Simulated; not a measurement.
O interstitial in beta Ga2O3 (start: void with 3O nearest, no. 2; 120-site cell, 2×2×2 shifted sampling). These are PBE, PAW (plane waves to 420 eV) values and carry that method's errors. Total energies of the localised charge states, counted from that of charge +1, and their image corrections (point charge with alignment); the host's valence-band maximum lies at 7.561 eV on the cells' energy zero and its gap is 2.01 eV.

```tsv
charge	moment (μB)	E − E(first) (eV)	correction (eV)
+1	1.0	0.000	0.203
0	not spin-polarised	8.105	0.000
−1	1.0	17.743	0.057
−2	not spin-polarised	26.855	0.364
```

Task: Derive the transition levels above the valence-band maximum and say which of them are thermodynamic.

Result: A level is the Fermi energy at which two charges have equal formation energy: ε(q/q′) = [E(q′) + corr(q′) − E(q) − corr(q)] / (q − q′) − E_VBM.
ε(+1/0) = [(8.105 + 0.000) − (0.000 + 0.203)] / 1 − 7.561 = 0.34 eV
ε(0/−1) = [(17.743 + 0.057) − (8.105 + 0.000)] / 1 − 7.561 = 2.13 eV
ε(−1/−2) = [(26.855 + 0.364) − (17.743 + 0.057)] / 1 − 7.561 = 1.86 eV
Thermodynamic levels at least 0.1 eV inside the gap: (+1/0) at 0.34 eV. They hold to tenths of an eV in this cell. Charges with a result: +1, 0, −1, −2. Others weren't obtained, and one of them could lie lower, also by skipping a charge. The geometries come from one start. Flagged in the runs: a host whose relaxation on this sampling wasn't shown to rest, a strain field that reaches the edge of the cell.
